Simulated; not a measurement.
Consider CsPbCl₃ in the cubic perovskite structure (space group Pm-3m, No. 221; a = 5.736 Å). Axes: x, y, z lie along the cube axes.

The change: uniaxial stress, 2 GPa tension along x; all other stress components relax to zero.

Levels (PAW, earlier PAW set): PBE (420 eV, spin-orbit coupling left out); r2SCAN (500 eV, without spin-orbit coupling); HSE06 (420 eV, no spin-orbit coupling); PBE+SOC (420 eV, noncollinear with spin-orbit coupling).

At the geometry relaxed with PBE, these levels gave the following band gaps, in shuffled order: (a) 2.80 eV, (b) 2.44 eV, (c) 1.07 eV, (d) 2.06 eV.

**Question.** Match each gap to its level.

**Answer.** (a) HSE06; (b) r2SCAN; (c) PBE+SOC; (d) PBE.

Single points use the geometry relaxed with PBE. HSE06 gaps are upper bounds (no full band path). The spin-orbit shifts are approximate. Spin-orbit coupling, missing from the scalar runs, can matter with Pb. Load acts through the strain it causes; cell and atoms are relaxed under it. Beyond what the load breaks, stability against distortions was not tested. Many cubic perovskites are stable only at high temperature; tilts and polar distortions were not tested. This is not the structure that CsPbCl3 has at room temperature and ambient pressure.
